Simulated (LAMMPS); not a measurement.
Twist boundaries about [110] in Ni (fcc) at 0 K, each the lowest of many starting structures. By crystal symmetry, the rotations of 70.5° and 109° give the same Σ3 boundary: their two searches ended in different structures of nearly equal energy, hence the different excess volumes.

Level of theory: classical force field (static), pair style eam/alloy, file CuNi.eam.alloy; code LAMMPS.

```csv
rotation (°),energy,Σ,excess volume,plane
38.9,1.28 J/m²,9,0.23 Å,(110)
70.5,1.01 J/m²,3,0.08 Å,(110)
109,1.01 J/m²,3,0.11 Å,(110)
```
